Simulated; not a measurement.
# Yb: response to strain

Base system: Yb in the fcc (Cu type) structure (space group Fm-3m, No. 225; a = 5.067 Å; relaxed with 0.1 eV smearing). Axes: x, y, z lie along the cube axes.

Strains are applied to the cell and any free atomic positions relax; under biaxial strain the out-of-plane vector relaxes too; under stress the whole cell relaxes.

Computed with PBEsol, without spin-orbit coupling, earlier PAW set.

Notes on the quantities. energy relative to the base: free energy F; pressure: mean of the normal stresses, compression positive.

```tsv
variant	energy relative to the base	pressure	shortest interatomic distance
base	0 meV/atom	0.0 GPa	3.583 Å
biaxial strain −2.00 %, plane normal [001], relaxed out of plane	+1.6 meV/atom	0.3 GPa	3.512 Å
biaxial strain −1.34 %, plane normal [110], relaxed out of plane	+1.9 meV/atom	0.5 GPa	3.535 Å
biaxial strain +1.48 %, plane normal [111], relaxed out of plane	+2.4 meV/atom	-0.5 GPa	3.596 Å
isotropic strain −4.69 %	+47 meV/atom	3.9 GPa	3.415 Å
isotropic strain −0.96 %	+1.8 meV/atom	0.6 GPa	3.549 Å
uniaxial strain ε_xx = +3.86 %	+3.7 meV/atom	-0.7 GPa	3.583 Å
uniaxial strain ε_yy = −2.84 %	+2.0 meV/atom	0.6 GPa	3.533 Å
uniaxial strain ε_yy = −0.80 %	+0.2 meV/atom	0.2 GPa	3.569 Å
uniaxial stress, 5 GPa tension along z	+89 meV/atom	–	3.426 Å
```

The state of the 4f shell was not checked for lower solutions. Beyond what the load breaks, stability against distortions was not tested. Seeded moments were not kept for the base. All final runs are without spin polarisation. Under uniaxial stress, 5 GPa tension along z the cell changed shape so far that it is another structure.
